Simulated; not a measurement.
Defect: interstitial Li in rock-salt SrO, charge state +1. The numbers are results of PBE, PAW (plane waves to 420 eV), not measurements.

64-site cell at the relaxed PBE lattice, the Γ point alone, smearing 0.01 eV, spin-restricted, no finite-size correction. Energies are static. The charge state is imposed; whether it is stable for some Fermi level was not computed. Sites that were not tried may lie lower.

Barriers: single points on a 2×2×2 k-point mesh shifted by half a step at the bands' geometries.

Relaxed starting cell (atoms counted from 1):

```
CELL_PARAMETERS angstrom
     10.39050     0.00000     0.00000
      0.00000    10.39050     0.00000
      0.00000     0.00000    10.39050
ATOMIC_POSITIONS crystal
  Sr 0.99973 0.99967 0.00049
  Sr 0.99714 0.99704 0.50100
  Sr 0.99712 0.50015 0.99786
  Sr 0.00042 0.49890 0.49975
  Sr 0.50026 0.99706 0.99792
  Sr 0.49899 0.00025 0.49973
  Sr 0.49900 0.49889 0.00114
  Sr 0.51314 0.51302 0.51388
  O  0.25003 0.00098 0.00177
  O  0.24875 0.99579 0.50132
  O  0.24875 0.50056 0.99658
  O  0.26174 0.48761 0.48833
  O  0.74936 0.99994 0.00071
  O  0.74831 0.00099 0.50003
  O  0.74831 0.49929 0.00176
  O  0.75350 0.50056 0.50132
  Sr 0.00042 0.25025 0.25111
  Sr 0.99713 0.24898 0.75296
  Sr 0.99711 0.75214 0.24983
  Sr 0.99971 0.74956 0.75039
  Sr 0.51302 0.23623 0.23708
  Sr 0.49899 0.25025 0.74968
  Sr 0.49900 0.74880 0.25110
  Sr 0.50027 0.75213 0.75299
  O  0.26178 0.26194 0.26265
  O  0.24874 0.24880 0.75430
  O  0.24873 0.75351 0.24955
  O  0.25002 0.74832 0.74910
  O  0.75349 0.24880 0.24956
  O  0.74830 0.25010 0.74909
  O  0.74830 0.74832 0.25085
  O  0.74935 0.74939 0.75015
  Sr 0.25037 0.00026 0.25110
  Sr 0.24910 0.99704 0.75296
  Sr 0.23620 0.51304 0.23694
  Sr 0.25035 0.49890 0.74969
  Sr 0.75219 0.99707 0.24984
  Sr 0.74960 0.99966 0.75037
  Sr 0.74898 0.49889 0.25110
  Sr 0.75223 0.50015 0.75298
  O  0.00098 0.00100 0.25085
  O  0.99991 0.99995 0.75015
  O  0.99578 0.50058 0.24955
  O  0.00097 0.49930 0.74910
  O  0.50050 0.99580 0.24956
  O  0.49921 0.00100 0.74909
  O  0.48742 0.48759 0.26263
  O  0.50051 0.50058 0.75429
  Sr 0.25037 0.25025 0.00113
  Sr 0.23628 0.23616 0.51382
  Sr 0.24909 0.75214 0.99785
  Sr 0.25035 0.74882 0.49975
  Sr 0.75219 0.24899 0.99791
  Sr 0.74896 0.25026 0.49973
  Sr 0.74961 0.74955 0.00049
  Sr 0.75224 0.75213 0.50100
  O  0.00099 0.25010 0.00178
  O  0.99580 0.24880 0.50133
  O  0.99992 0.74939 0.00072
  O  0.00098 0.74832 0.50004
  O  0.50052 0.24881 0.99659
  O  0.48742 0.26194 0.48829
  O  0.49923 0.74832 0.00177
  O  0.50052 0.75351 0.50133
  Li 0.37456 0.37483 0.37550
```
Cell charge +1.

End state 1 differs by these moves (Å; atoms that move under 0.08 Å are left out):

| atom | element | Δx | Δy | Δz |
|---|---|---|---|---|
| 6 | Sr | 0.15 | -0.15 | 0.15 |
| 8 | Sr | -0.15 | -0.15 | -0.15 |
| 10 | O | 0.13 | 0.16 | -0.13 |
| 12 | O | -0.13 | 0.16 | 0.13 |
| 21 | Sr | 0.00 | 0.28 | 0.00 |
| 25 | O | 0.00 | -0.26 | 0.00 |
| 27 | O | 0.00 | -0.08 | 0.00 |
| 33 | Sr | -0.15 | -0.15 | -0.15 |
| 35 | Sr | 0.15 | -0.15 | 0.15 |
| 45 | O | -0.14 | 0.16 | 0.14 |
| 47 | O | 0.14 | 0.16 | -0.14 |
| 50 | Sr | 0.00 | 0.28 | 0.00 |
| 62 | O | 0.00 | -0.26 | 0.00 |
| 64 | O | 0.00 | -0.08 | 0.00 |
| 65 | Li | 0.00 | -2.60 | 0.00 |

Q: What is the computed forward and backward barriers to end state 1 (PBE, PAW)?

A: forward 0.78 eV, backward 0.78 eV; at the saddle point atom 65 has neighbours 2 O at 1.75 Å. The saddle point's order was not checked, and it lies on a symmetry element of the cell, where a band can be held.
